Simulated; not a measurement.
A structure of Sn 3C with intrinsic stacking, 8 layers off equilibrium:

```
CELL_PARAMETERS angstrom
      4.70726     0.00000     0.00000
     -2.35363     4.07661     0.00000
      0.00000     0.00000    30.74768
ATOMIC_POSITIONS crystal
  Sn 0.00000 0.00000 0.00000
  Sn 0.00000 0.00000 0.09375
  Sn 0.33333 0.66667 0.12500
  Sn 0.33333 0.66667 0.21875
  Sn 0.66667 0.33333 0.25000
  Sn 0.66667 0.33333 0.34375
  Sn 0.00000 0.00000 0.37500
  Sn 0.00000 0.00000 0.46875
  Sn 0.33333 0.66667 0.50000
  Sn 0.33333 0.66667 0.59375
  Sn 0.66667 0.33333 0.62500
  Sn 0.66667 0.33333 0.71875
  Sn 0.00000 0.00000 0.75000
  Sn 0.00000 0.00000 0.84375
  Sn 0.33333 0.66667 0.87500
  Sn 0.33333 0.66667 0.96875
```

The numbers are results of PBE (plane waves to 420 eV, PAW), not measurements. Spin–orbit coupling is left out. Its k-point mesh 12×12×2, Fermi–Dirac width 0.01 eV.

What forces act on the atoms (eV/Å, in the order given), and what is the pressure?


```tsv
atom	Fx	Fy	Fz
Sn1	0.000	0.000	-0.049
Sn2	0.000	0.000	0.061
Sn3	0.000	0.000	0.023
Sn4	0.000	0.000	-0.009
Sn5	0.000	0.000	-0.002
Sn6	0.000	0.000	0.002
Sn7	0.000	0.000	-0.005
Sn8	0.000	0.000	0.005
Sn9	0.000	0.000	-0.005
Sn10	0.000	0.000	0.005
Sn11	0.000	0.000	-0.002
Sn12	0.000	0.000	0.002
Sn13	0.000	0.000	0.009
Sn14	0.000	0.000	-0.023
Sn15	0.000	0.000	-0.061
Sn16	0.000	0.000	0.049
```

Pressure: -0.08 GPa.
